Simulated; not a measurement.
Results of B3LYP (VWN-RPA form) (PAW) for antifluorite K2O.

Run with plane-wave cutoff 460 eV, 8×8×8 k mesh, Fermi–Dirac smearing 0.01 eV, scalar-relativistic PAW data made under PBE.

Computed at the level's own relaxed cell.

```
CELL_PARAMETERS angstrom
      0.00000     3.22913     3.22913
      3.22913     0.00000     3.22913
      3.22913     3.22913     0.00000
ATOMIC_POSITIONS crystal
  K  0.25000 0.25000 0.25000
  K  0.75000 0.75000 0.75000
  O  0.00000 0.00000 0.00000
```

**Question.** List the 11 lowest band energies at Γ above −25 eV (eV, relative to the valence band maximum), grouping those that round alike.

**Answer.** At Γ: -15.40, -14.06 (×3), -13.39 (×3), -0.45 (×3), 3.37.

Note: the run warned that its exchange threshold was loose for the stress.
